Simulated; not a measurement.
Base system: Mg2Sn (space group Fm-3m, No. 225; a = 6.818 Å; relaxed with 0.1 eV smearing). Axes: x, y, z lie along the cube axes.

Structures relaxed with PBE, PAW, 420 eV (without spin-orbit coupling).

Base:

Simulated powder pattern, Cu Kα1, λ = 1.54056 Å (kinematic, ideal powder, no thermal factors, no anomalous dispersion; the 10 strongest lines at most, above 2 %, up to 2θ = 90°):

```
2θ (°)  I/Imax (%)    hkl
------  ----------  -----
22.57          100  (111)
26.12           16  (200)
37.27           84  (220)
44.01           51  (311)
53.74           14  (400)
59.01           21  (331)
67.22           28  (422)
71.90           15  (511)
79.45          8.6  (440)
83.89           15  (531)
```

After one change:

Simulated powder pattern, Cu Kα1, λ = 1.54056 Å (kinematic, ideal powder, no thermal factors, no anomalous dispersion; the 10 strongest lines at most, above 2 %, up to 2θ = 90°):

| 2θ (°) | I/Imax (%) |
|---|---|
| 22.45 | 100 |
| 25.98 | 16 |
| 37.07 | 84 |
| 43.78 | 51 |
| 53.44 | 14 |
| 58.67 | 21 |
| 66.82 | 28 |
| 71.47 | 15 |
| 78.96 | 8.6 |
| 83.36 | 15 |

Which of these changes matches the shifts?
A) isotropic strain +0.52 %
B) uniaxial strain ε_zz = −0.48 %
C) uniaxial stress, 0.5 GPa compression along z
D) isotropic strain −0.74 %

A, isotropic strain +0.52 %. Its volume per atom is 26.82 Å³ against 26.41 Å³, and its space group is Fm-3m (No. 225).

Stability under load was not tested beyond the relaxation.
